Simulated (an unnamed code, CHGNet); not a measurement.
# InN (wurtzite), prismatic {10-10} plane, cut in the gap of 2.07 Å between InN and InN layers, slip along 1/3<11-20>

One fault in a tilted periodic cell of 12 layers (18.605 Å high, held); atoms relax along the normal alone, which with the held height raises the peaks somewhat. Slip vector 3.580 Å long. Levels: PBE (unnamed code, plane waves, PAW) and the machine-learned potential CHGNet 0.3.0.

Scalar-relativistic, no spin-orbit coupling.

| fraction of slip | CHGNet γ (mJ/m²) | PBE γ (mJ/m²) |
|---|---|---|
| 0.000 | 0 | 0 |
| 0.083 | 35 | 67 |
| 0.167 | 141 | [?] |
| 0.250 | 297 | [?] |
| 0.333 | 491 | 952 |
| 0.417 | 680 | 1270 |
| 0.500 | 750 | 1400 |
| 0.583 | 680 | 1270 |
| 0.667 | 491 | 952 |
| 0.750 | 297 | [?] |
| 0.833 | 141 | [?] |
| 0.917 | 35 | 67 |

**Question.** Fill in the missing entries.

**Answer.** 
- 0.167, PBE γ (mJ/m²): 264
- 0.250, PBE γ (mJ/m²): 577
- 0.750, PBE γ (mJ/m²): 577
- 0.833, PBE γ (mJ/m²): 264

At the PBE peak CHGNet gives 54 % of the PBE energy.
